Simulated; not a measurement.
Surface: monolayer MoS2, 4x4 cell, one far atom fixed; cell 12.7 x 12.7 Å at 60°; in-plane lattice constant set by hand. All values below come from PBE-D3(BJ) (plane waves to 420 eV, PAW). Sampling: 1x1x1 k points. The slab states were run without spin polarisation. No Hubbard U. Cell and mesh are as stated and are not converged limits. All energies are electronic energies at 0 K, without vibrations. Each state was relaxed from one prepared geometry.

One F2 a cell is brought to monolayer MoS2. Relaxed result near the molecule:

```
atom   x (Å)  y (Å)  z (Å)
-----  -----  -----  -----
S(6)   4.771  6.400  4.026
F(a0)  5.629  6.905  7.539
F(a1)  5.073  6.583  5.799
```

Q: What is the energy change on arrival against the free F2 and the slab before, and how much of it is dispersion?

A: -0.60 eV (negative: bound); the D3 term gives -0.13 eV of it. Bonds to the surface: S(6)-F(a1) 1.81 Å. A bond of the molecule or of the site has already stretched, broken or formed on arrival.
